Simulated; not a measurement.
Take Al2Cu (space group I4/mcm, No. 140; a = 6.059 Å, c = 4.874 Å) as the base. Axes: x, y, z lie along a, b, c of the conventional cell.

Level of theory: PBE (plane waves to 420 eV, PAW, no spin-orbit coupling), earlier PAW set.

Before the change:

* **Shortest interatomic distance**: 2.437 Å
* **Pressure**: 0.0 GPa
* **Band gap**: zero

Perturbation: uniaxial strain ε_yy = −5.61 %, all other strain components held at zero; the atoms relax in the strained cell.

Problem. Predict the new energy relative to the base.

Solution. The energy grows by 26 meV/atom.

Problem. How does this affect the largest internal atomic displacement?

Solution. The largest internal atomic displacement comes out as 0.040 Å.

Problem. What does the calculation give for the shortest interatomic distance after the change?

Solution. The shortest interatomic distance stays 2.437 Å.

Problem. Predict the new pressure.

Solution. The pressure (mean of the normal stresses, compression positive) goes from zero to 6.7 GPa.

Problem. How does this affect the band gap?

Solution. The band gap remains zero.

Without a gap, meshes like the base's 12×12×12 leave anisotropic stresses uncertain by several tenths of a GPa, and small strain energies with them. Whether these cells are dynamically stable was not tested. The final runs are not spin-polarised.

The program is an electronic-structure code.
